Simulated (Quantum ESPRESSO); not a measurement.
# Worked example: self-consistent single point of Mg14CdCo (P-6m2, 16 atoms in the cell) in Quantum ESPRESSO

Method: PBEsol, SSSP 1.1.2 efficiency (PBE) pseudopotentials (plane waves; Quantum ESPRESSO 7.5).

The input file:

```fortran
&CONTROL
 calculation = 'scf',
 prefix = 'mg14cdco',
 outdir = './tmp/',
 pseudo_dir = './',
 tprnfor = .true.,
 tstress = .true.,
/
&SYSTEM
 ibrav = 4,
 celldm(1) = 11.8767770998,
 celldm(3) = 1.576658151033,
 nat = 16,
 ntyp = 3,
 ecutwfc = 50,
 ecutrho = 400,
 occupations = 'smearing',
 smearing = 'marzari-vanderbilt',
 degauss = 0.0099958,
 nspin = 2,
 starting_magnetization(3) = 0.176,
 input_dft = 'pbesol',
/
&ELECTRONS
 conv_thr = 1e-10,
 mixing_beta = 0.3,
/
ATOMIC_SPECIES
Mg    24.3050  Mg.pbe-n-kjpaw_psl.0.3.0.UPF
Cd   112.4140  Cd.pbe-dn-rrkjus_psl.0.3.1.UPF
Co    58.9332  Co_pbe_v1.2.uspp.F.UPF
ATOMIC_POSITIONS {angstrom}
Mg    4.6969090993    2.7117617328    0.0000000000
Mg    3.1424598901    0.0193767247    0.0000000000
Mg    1.5880106809    2.7117617328    0.0000000000
Mg   -1.5638294520    2.7257227718    4.9545850000
Mg    0.0000000000    5.4343548371    4.9545850000
Mg    1.5638294520    2.7257227718    4.9545850000
Mg   -1.6358703450    4.5730703110    2.3737416735
Mg    1.6358703450    4.5730703110    7.5354283265
Mg    0.0000000000    1.7396597589    2.3737416735
Mg   -1.6358703450    4.5730703110    7.5354283265
Mg    1.6358703450    4.5730703110    2.3737416735
Mg    0.0000000000    1.7396597589    7.5354283265
Mg    3.1424598901    1.8143000635    2.4982999404
Mg    3.1424598901    1.8143000635    7.4108700596
Cd    0.0000000000    0.0000000000    4.9545850000
Co    0.0000000000    0.0000000000    0.0000000000
K_POINTS {automatic}
4 4 2  0 0 0
```

The program printed (abridged):

```
     file Mg.pbe-n-kjpaw_psl.0.3.0.UPF: wavefunction(s)  3S renormalized
     file Cd.pbe-dn-rrkjus_psl.0.3.1.UPF: wavefunction(s)  4D renormalized
     G-vector sticks info
     --------------------
     sticks:   dense  smooth     PW     G-vecs:    dense   smooth      PW
     Sum        3877    1945    535               309095   109261   15711

     bravais-lattice index     =            4
     lattice parameter (alat)  =      11.8768  a.u.
     unit-cell volume          =    2287.5152 (a.u.)^3
     number of atoms/cell      =           16
     number of atomic types    =            3
     number of electrons       =        57.00
     number of Kohn-Sham states=           35
     kinetic-energy cutoff     =      50.0000  Ry
     charge density cutoff     =     400.0000  Ry
     scf convergence threshold =      1.0E-10
     mixing beta               =       0.3000
     number of iterations used =            8  plain     mixing
     Exchange-correlation= PBESOL
                           (   1   4  10   8   0   0   0)

     crystal axes: (cart. coord. in units of alat)
               a(1) = (   1.000000   0.000000   0.000000 )
               a(2) = (  -0.500000   0.866025   0.000000 )
               a(3) = (   0.000000   0.000000   1.576658 )

     reciprocal axes: (cart. coord. in units 2 pi/alat)
               b(1) = (  1.000000  0.577350 -0.000000 )
               b(2) = (  0.000000  1.154701  0.000000 )
               b(3) = (  0.000000 -0.000000  0.634253 )

     ./Mg.pbe-n-kjpaw_psl.0.3.0.UPF
     Pseudo is Projector augmented-wave + core cor, Zval =  2.0
     Shape of augmentation charge: PSQ
     Using radial grid of 1129 points,  4 beta functions with:
     Q(r) pseudized with 0 coefficients

     ./Cd.pbe-dn-rrkjus_psl.0.3.1.UPF
     Pseudo is Ultrasoft + core correction, Zval = 12.0
     Using radial grid of 1239 points,  6 beta functions with:
     Q(r) pseudized with 0 coefficients

   [... lines left out ...]
        14        Mg     tau(  14) = (   0.5000000   0.2886751   1.1791511  )
        15        Cd     tau(  15) = (   0.0000000   0.0000000   0.7883291  )
        16        Co     tau(  16) = (   0.0000000   0.0000000   0.0000000  )

     number of k points=     8  Marzari-Vanderbilt smearing, width (Ry)=  0.0100
                       cart. coord. in units 2pi/alat
        k(    1) = (   0.0000000   0.0000000   0.0000000), wk =   0.0312500
        k(    2) = (   0.0000000   0.0000000  -0.3171264), wk =   0.0312500
        k(    3) = (   0.0000000   0.2886751   0.0000000), wk =   0.1875000
        k(    4) = (   0.0000000   0.2886751  -0.3171264), wk =   0.1875000
        k(    5) = (   0.0000000  -0.5773503   0.0000000), wk =   0.0937500
        k(    6) = (   0.0000000  -0.5773503  -0.3171264), wk =   0.0937500
        k(    7) = (   0.2500000   0.4330127   0.0000000), wk =   0.1875000
        k(    8) = (   0.2500000   0.4330127  -0.3171264), wk =   0.1875000

     Dense  grid:   309095 G-vectors     FFT dimensions: (  75,  75, 120)

     Smooth grid:   109261 G-vectors     FFT dimensions: (  54,  54,  90)

     Initial potential from superposition of free atoms

     starting charge      55.9822, renormalised to      57.0000
     Self-consistent Calculation

     iteration #  1     ecut=    50.00 Ry     beta= 0.30
     Davidson diagonalization with overlap
     ethr =  1.00E-02,  avg # of iterations =  2.4

     total energy              =    -876.26066499 Ry
     estimated scf accuracy    <       6.32912787 Ry

     total magnetization       =     0.44 Bohr mag/cell
     absolute magnetization    =     1.16 Bohr mag/cell

     iteration #  2     ecut=    50.00 Ry     beta= 0.30
     Davidson diagonalization with overlap
     ethr =  1.00E-02,  avg # of iterations =  5.1

     total energy              =    -875.47611294 Ry
     estimated scf accuracy    <      69.80192057 Ry

     total magnetization       =    -0.10 Bohr mag/cell
     absolute magnetization    =     0.26 Bohr mag/cell

     iteration #  3     ecut=    50.00 Ry     beta= 0.30
     Davidson diagonalization with overlap
     ethr =  1.00E-02,  avg # of iterations =  6.7

     total energy              =    -878.35642361 Ry
     estimated scf accuracy    <       1.15781609 Ry

   [... lines left out ...]
     Davidson diagonalization with overlap
     ethr =  6.19E-13,  avg # of iterations =  2.1

     Magnetic moment per site  (integrated on atomic sphere of radius R)
     atom   1 (R=0.193)  charge=  0.8515  magn= -0.0080
     atom   2 (R=0.193)  charge=  0.8515  magn= -0.0080
     atom   3 (R=0.193)  charge=  0.8515  magn= -0.0080
     atom   4 (R=0.193)  charge=  0.8383  magn= -0.0032
     atom   5 (R=0.193)  charge=  0.8383  magn= -0.0032
     atom   6 (R=0.193)  charge=  0.8383  magn= -0.0032
     atom   7 (R=0.193)  charge=  0.8560  magn= -0.0036
     atom   8 (R=0.193)  charge=  0.8560  magn= -0.0036
     atom   9 (R=0.193)  charge=  0.8560  magn= -0.0036
     atom  10 (R=0.193)  charge=  0.8560  magn= -0.0036
     atom  11 (R=0.193)  charge=  0.8560  magn= -0.0036
     atom  12 (R=0.193)  charge=  0.8560  magn= -0.0036
     atom  13 (R=0.193)  charge=  0.8854  magn=  0.0117
     atom  14 (R=0.193)  charge=  0.8854  magn=  0.0117
     atom  15 (R=0.204)  charge= 10.8376  magn= -0.0071
     atom  16 (R=0.193)  charge= 16.1352  magn=  1.3167
     End of self-consistent calculation

 ------ SPIN UP ------------

          k = 0.0000 0.0000 0.0000 ( 13621 PWs)   bands (ev):

   -90.4181 -53.7516 -53.7516 -53.6159  -4.0374  -4.0044  -4.0044  -3.9939
    -3.9939  -2.6113  -1.0958  -0.9680   2.0625   2.2555   2.2555   2.4470
     2.4893   2.4893   2.7860   2.9152   2.9152   3.1404   3.2585   3.2585
     3.5158   3.6126   3.6126   3.6375   3.7766   3.7766   4.0809   4.3222
     4.3472   4.8925   4.8925

          k = 0.0000 0.0000-0.3171 ( 13770 PWs)   bands (ev):

   -90.4181 -53.7516 -53.7516 -53.6159  -4.0369  -4.0046  -4.0046  -3.9942
    -3.9942  -2.3419  -2.0679   0.7871   0.8772   2.3554   2.3554   2.4294
     2.4356   2.5457   2.5457   2.7580   2.8533   3.0117   3.0117   3.0522
     3.0522   3.2201   3.2201   3.5303   3.6400   3.6400   5.4818   5.6370
     5.7221   5.9153   5.9191

   [... 6 blocks of this kind left out ...]

 ------ SPIN DOWN ----------

          k = 0.0000 0.0000 0.0000 ( 13621 PWs)   bands (ev):

   -88.7952 -52.1520 -52.1520 -52.1308  -4.0372  -4.0116  -4.0116  -3.9952
    -3.9952  -2.6071  -1.0989  -0.9534   2.1507   2.4146   2.4146   2.4717
     2.5151   2.5151   3.1456   3.2970   3.4721   3.4721   3.5627   3.6311
     3.6728   3.6728   3.8022   3.8022   4.0143   4.0143   4.1833   4.3614
     5.0949   5.2632   5.2632

          k = 0.0000 0.0000-0.3171 ( 13770 PWs)   bands (ev):

   -88.7952 -52.1520 -52.1520 -52.1308  -4.0367  -4.0118  -4.0118  -3.9955
    -3.9955  -2.3375  -2.0636   0.7785   0.9205   2.4370   2.6304   2.6304
     2.6404   2.6404   2.6913   2.7897   2.8492   3.0278   3.0278   3.0407
     3.0407   3.9974   3.9974   4.5440   4.5440   4.6278   5.4676   5.7166
     5.7361   5.9109   5.9218

   [... 6 blocks of this kind left out ...]

     the Fermi energy is     4.6236 ev

!    total energy              =    -878.52980650 Ry
     estimated scf accuracy    <          1.8E-11 Ry
     smearing contrib. (-TS)   =       0.00086306 Ry
     internal energy E=F+TS    =    -878.53066957 Ry

     The total energy is F=E-TS. E is the sum of the following terms:
     one-electron contribution =    -408.56911197 Ry
   [... lines left out ...]
     total magnetization       =     1.25 Bohr mag/cell
     absolute magnetization    =     1.85 Bohr mag/cell
   [... lines left out ...]
     atom    4 type  1   force =     0.00014897    0.00008601    0.00000000
     atom    5 type  1   force =     0.00000000   -0.00017201    0.00000000
     atom    6 type  1   force =    -0.00014897    0.00008601    0.00000000
     atom    7 type  1   force =    -0.00027332    0.00015780   -0.00190504
     atom    8 type  1   force =     0.00027332    0.00015780    0.00190504
     atom    9 type  1   force =    -0.00000000   -0.00031561   -0.00190504
     atom   10 type  1   force =    -0.00027332    0.00015780    0.00190504
     atom   11 type  1   force =     0.00027332    0.00015780   -0.00190504
     atom   12 type  1   force =    -0.00000000   -0.00031561    0.00190504
     atom   13 type  1   force =     0.00000000   -0.00000000   -0.00013333
     atom   14 type  1   force =     0.00000000   -0.00000000    0.00013333
     atom   15 type  2   force =     0.00000000   -0.00000000    0.00000000
     atom   16 type  3   force =     0.00000000    0.00000000    0.00000000

     Total force =     0.004810     Total SCF correction =     0.000002

          total   stress  (Ry/bohr**3)                   (kbar)     P=      -10.61
  -0.00007236   0.00000000   0.00000000          -10.64        0.00        0.00
   0.00000000  -0.00007236   0.00000000            0.00      -10.64        0.00
   0.00000000   0.00000000  -0.00007163            0.00        0.00      -10.54

   JOB DONE.
```

The run converged in 30 iterations.

The starting cell comes from a database of computed structures (which also holds hypothetical and non-ambient phases and stackings), without a prior relaxation at this level. With one magnetic atom in the cell only a parallel order is possible.

Cost on one core of a shared machine: roughly 10 min.
